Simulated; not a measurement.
Starting geometry of a relaxation of a model of amorphous alumina (Al₃₂O₄₈), as a machine-learned potential (CHGNet) left it. It is a model cell: composition and starting density were chosen by hand, and all elements were melted together.

```
Al2O3
1.0
    9.81846     0.00000     0.00000
    0.00000     9.81846     0.00000
    0.00000     0.00000     9.81846
Al O
32 48
Cartesian
  3.62183   6.82765   5.39485
  5.46059   4.82195   1.65882
  5.84460   5.43218   7.10264
  1.80013   8.92137   2.35775
  5.10292   7.41108   2.42248
  2.96487   7.16542   0.54821
  6.57028   0.73991   3.03309
  4.88603   1.29552   6.45102
  1.38728   9.08523   5.28316
  8.50962   7.91167   7.64266
  3.00441   4.48572   9.25787
  7.85129   5.43918   2.88572
  4.46464   4.00088   4.83316
  2.21077   1.43102   7.86412
  5.74271   8.53825   6.49255
  9.78757   0.30427   9.71489
  2.24156   1.81494   4.59020
  9.78225   4.22300   5.03737
  9.35378   1.27980   3.05498
  0.37227   6.62829   3.00595
  1.24838   6.88922   7.23754
  7.02384   0.79897   8.27018
  8.89948   4.89850   7.50867
  5.09549   2.81234   8.87561
  4.30058   9.45360   3.68138
  4.07267   2.61506   2.21106
  0.49946   3.24397   9.76429
  7.85425   2.53201   0.86105
  0.29062   6.03247   0.26648
  8.69193   8.34680   4.91447
  1.17681   3.72343   2.56340
  7.32372   3.02417   5.45667
  4.24851   3.44007   0.60319
  9.38296   4.61776   9.15956
  0.47442   5.42462   6.47371
  9.52593   9.80737   4.35240
  8.35259   9.40927   8.70169
  0.55726   2.57018   4.26834
  2.45792   7.82333   6.27119
  1.82260   0.90753   6.16776
  4.87138   1.17840   2.70493
  6.27668   6.13055   2.61197
  3.34202   5.15126   5.38839
  9.65390   2.87731   1.75721
  6.48334   1.95266   9.54280
  8.73697   3.49457   6.45795
  4.91268   9.67498   5.38227
  7.04027   4.02649   1.39947
  0.48330   0.14752   1.68500
  9.09564   1.95332   9.39177
  5.98555   4.28156   5.73045
  2.54445   0.14476   3.84676
  1.90494   3.10890   8.59753
  7.45334   8.42460   6.17624
  1.34072   7.18886   1.31788
  2.50662   6.22811   8.83103
  5.99010   8.88334   2.90777
  0.92415   5.06199   3.66982
  4.76756   3.98226   3.08662
  4.09420   7.58387   3.88872
  9.08590   5.93542   1.70131
  1.64769   4.49998   0.87759
  3.44404   8.61352   1.55091
  1.29356   7.90228   3.76801
  8.17107   4.26990   4.16808
  8.60705   6.94801   3.88661
  3.90335   2.35802   5.25659
  6.51869   1.96455   6.89420
  0.02112   7.11163   8.61842
  1.48894   0.25235   8.89301
  5.07059   6.92158   6.51130
  7.86751   1.07686   1.91573
  3.98381   1.76190   7.93960
  7.29417   1.66478   4.32162
  4.80447   4.49584   8.28583
  2.49260   2.59866   2.85999
  0.04959   8.15349   6.33387
  7.51193   6.05861   7.56672
  4.36385   6.21712   1.10883
  5.66592   9.55846   7.87700
```

Level of theory: PBE, scalar-relativistic without spin-orbit coupling (plane waves to 420 eV, PAW). Sampling: the zone centre alone; Fermi-Dirac width 0.02 eV; no spin polarisation. The cell may change its volume, not its shape.

Neighbours within Al-Al 2.66 Å, Al-O 2.42 Å, O-O 1.58 Å count as bonded. Two cations that share two anions don't count as bonded, nor two that share one unless they lie closer than Al-Al 2.59 Å.

Q: What does the relaxation do?

A: The energy falls by 19 meV/atom in 16 steps, and the largest force component goes from 0.25 to 0.013 eV/Å. Self-consistency was reached. The volume changes by -1.3 %, to 933.8 Å³ (the energy change holds a step of up to some meV/atom where a fresh plane-wave basis is taken at the new cell). Stress components of up to 2.2 GPa stay. Mean coordination at one set of cut-offs (metal atoms count anions alone where O, N, F or Cl are present): Al 4.62 to 4.62, O 3.08 to 3.08.

Q: How do the atoms move (Å, apart from the cell's own change and a common shift)?

A: 
```csv
atom,dx,dy,dz
O74,-0.80,0.16,0.55
O57,0.67,0.02,0.50
O80,0.15,-0.49,0.60
O79,-0.22,-0.54,-0.49
O72,0.02,0.41,0.50
Al30,-0.54,0.09,-0.27
O68,-0.05,-0.06,0.60
Al25,-0.22,0.20,0.50
Al5,0.23,0.42,0.17
O63,0.39,-0.29,-0.04
O43,-0.03,0.14,-0.47
O45,0.00,-0.22,0.43
Al22,-0.03,-0.24,0.39
O47,-0.13,0.07,0.41
O55,0.18,0.20,-0.33
Al8,0.23,0.32,-0.15
Al32,-0.05,0.34,-0.21
Al15,-0.13,0.00,0.36
O60,0.17,0.30,0.13
Al7,0.02,0.12,0.35
O42,-0.14,0.16,-0.29
O33,0.01,-0.34,-0.06
O41,-0.03,-0.27,0.17
Al6,0.18,-0.08,-0.24
O59,0.22,-0.17,-0.12
Al24,0.15,-0.25,-0.03
Al9,-0.28,0.00,-0.05
Al12,-0.08,0.05,-0.26
Al19,0.25,0.00,-0.09
O56,-0.04,-0.03,-0.24
Al4,0.10,-0.14,-0.18
O65,-0.04,-0.02,-0.23
O48,0.08,0.17,-0.10
O36,-0.19,-0.01,-0.08
Al26,0.08,-0.19,-0.03
O69,-0.07,-0.13,-0.14
O61,0.09,0.17,-0.07
O71,-0.15,-0.02,0.13
O54,-0.18,0.08,0.04
Al31,0.12,0.11,-0.11
O75,0.09,-0.17,-0.01
Al13,-0.04,0.05,-0.18
O46,-0.12,0.11,-0.10
Al20,-0.14,0.01,0.13
O66,-0.15,-0.09,0.01
O73,0.07,-0.12,-0.12
Al11,0.17,-0.02,0.03
O37,0.12,-0.10,0.08
O77,-0.14,-0.05,-0.10
Al2,-0.04,-0.03,-0.17
O39,-0.09,0.05,-0.14
Al29,0.13,0.02,-0.10
O52,-0.15,0.06,-0.03
O44,0.15,0.02,-0.06
O70,0.13,-0.07,-0.02
O51,-0.12,0.07,-0.02
O64,0.00,0.00,-0.14
Al16,0.11,-0.05,-0.06
Al28,0.06,0.05,0.11
O67,-0.08,0.09,-0.04
O35,0.03,-0.05,-0.11
O62,0.02,0.08,-0.08
O40,-0.11,0.01,-0.03
Al17,-0.07,0.07,0.04
O49,0.10,0.01,-0.04
O76,0.08,0.07,0.01
Al10,-0.05,0.00,-0.10
Al14,0.08,-0.04,-0.05
O50,0.01,-0.06,0.07
Al27,0.06,-0.03,-0.07
Al23,0.03,0.09,-0.02
Al21,-0.01,-0.02,-0.09
O53,0.07,-0.05,-0.01
Al3,-0.04,-0.01,0.07
Al1,0.00,0.08,-0.03
Al18,-0.03,0.02,-0.07
O78,-0.05,0.00,-0.05
O58,-0.03,0.01,-0.04
O34,0.01,-0.04,-0.02
O38,-0.04,-0.01,-0.01
```
